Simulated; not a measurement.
K2P3, point defects

Start from a 20-atom supercell of K2P3 (space group Fmmm, No. 69; a = 8.523 Å, b = 9.260 Å, c = 14.153 Å; a cell from a computed database, its experimental status unchecked) at its relaxed geometry.

One neutral defect a cell, atoms relaxed at fixed cell.

Computed with PBEsol, PAW, 420 eV (scalar-relativistic without spin-orbit coupling).

| variant | pressure | largest displacement of a host atom from its site in the perfect cell | gap of the supercell |
|---|---|---|---|
| perfect supercell | 0.0 GPa | – | 0.57 eV |
| Na on a K site | -0.5 GPa | 0.06 Å | 0.51 eV |
| Rb on a K site | 0.3 GPa | 0.05 Å | 0.56 eV |
| K vacancy, symmetric start | 0.0 GPa | 0.17 Å | zero |
| P interstitial (started 2.55 Å from the nearest host atom), symmetric start | 0.9 GPa | 0.24 Å | zero |
| K on a P site (antisite) | 0.4 GPa | 0.59 Å | 0.72 eV |

The magnetic state is the one reached from the starting moments; the real material's order can differ, and small cells can't hold many antiferromagnetic ones. In so small a cell the defect repeats every few ångströms: this is an ordered compound, not a dilute defect. A case with no gap was solved on a k-mesh chosen for an insulator, which is coarse for it. Defects with a symmetric start kept the site's symmetry and may sit on a saddle; the others started slightly shaken. Starting moments died away, wholly or in part, for Na on a K site, Rb on a K site, K vacancy and P interstitial (started 2.55 Å from the nearest host atom) and more; another magnetic solution may exist.
